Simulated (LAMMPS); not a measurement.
LAMMPS 22 Jul 2025, classical MD, SNAP (Si_Zuo_JPCA2020.snapcoeff): Si, 1000 atoms.

```yaml
task: MD, nve
potential: SNAP, Si_Zuo_JPCA2020.snapcoeff Si_Zuo_JPCA2020.snapparam
copies_of_the_repeat_unit: 5×5×5
shape (slab and sphere leave vacuum in the box): bulk
steps: 400
timestep: 1 fs
thermo: 50
newton: on (default)
atom_modify sort (bins of 2 Å where set): 1000 (default)
comm_style: brick (default)
box: 27.2 × 27.2 × 27.2 Å
start: generated diamond lattice, warmed in an untimed run
```

All runs start from one configuration, warmed at this fixed volume for 300 steps under a thermostat at 300 K. The run at a skin of 2 Å has a mean temperature of 300 K and a mean pressure of 2.3 GPa.

Each setting ran once; only counts and results are compared.

With neigh_modify every 1 delay 0 check yes, skins of 0.1, 0.3, 0.5, 1, 1.5, 2, 3 Å were run. Further schedules:
- skin 2 Å, every 10 delay 0 check yes
- skin 1 Å, every 10 delay 0 check yes
- skin 0.3 Å, every 10 delay 0 check yes
- skin 0.3 Å, every 1 delay 10 check yes
- skin 2 Å, every 1 delay 10 check yes
- skin 2 Å, every 20 delay 0 check no
- skin 0.3 Å, every 100 delay 0 check no

A schedule rebuilds too seldom if it shows a dangerous build, rebuilds less often than the check at every step does at that skin, or fails.

Question: How often does the distance check rebuild the lists at each skin, and which schedules rebuild too seldom?

Answer: With the check at every step the rebuilds are 86 at 0.1 Å, 31 at 0.3 Å, 17 at 0.5 Å, 4 at 1 Å, 0 at 1.5 Å, 0 at 2 Å, 0 at 3 Å. Too seldom: skin 1 Å, every 10 delay 0 check yes; skin 0.3 Å, every 10 delay 0 check yes; skin 0.3 Å, every 100 delay 0 check no.

| setting | rebuilds | dangerous builds | list entries an atom | change of the total energy (meV/atom) |
|---|---|---|---|---|
| skin 0.1 Å, every 1 delay 0 check yes | 86 | — | 28.0 | under 0.001 |
| skin 0.3 Å, every 1 delay 0 check yes | 31 | — | 28.1 | under 0.001 |
| skin 0.5 Å, every 1 delay 0 check yes | 17 | — | 30.3 | under 0.001 |
| skin 1 Å, every 1 delay 0 check yes | 4 | — | 39.0 | under 0.001 |
| skin 1.5 Å, every 1 delay 0 check yes | 0 | — | 46.1 | under 0.001 |
| skin 2 Å, every 1 delay 0 check yes | 0 | — | 70.9 | under 0.001 |
| skin 3 Å, every 1 delay 0 check yes | 0 | — | 100 | under 0.001 |
| skin 2 Å, every 10 delay 0 check yes | 0 | 0 | 70.9 | under 0.001 |
| skin 1 Å, every 10 delay 0 check yes | 3 | 0 | 39.0 | under 0.001 |
| skin 0.3 Å, every 10 delay 0 check yes | 20 | 0 | 28.1 | under 0.001 |
| skin 0.3 Å, every 1 delay 10 check yes | 31 | 0 | 28.1 | under 0.001 |
| skin 2 Å, every 1 delay 10 check yes | 0 | 0 | 70.9 | under 0.001 |
| skin 2 Å, every 20 delay 0 check no | 20 | not counted | 70.9 | under 0.001 |
| skin 0.3 Å, every 100 delay 0 check no | 4 | not counted | 28.1 | under 0.001 |

Where the energy changes as in the checked runs, the late rebuilds cost nothing that shows in this run. List entries are as LAMMPS prints them (Ave neighs/atom).
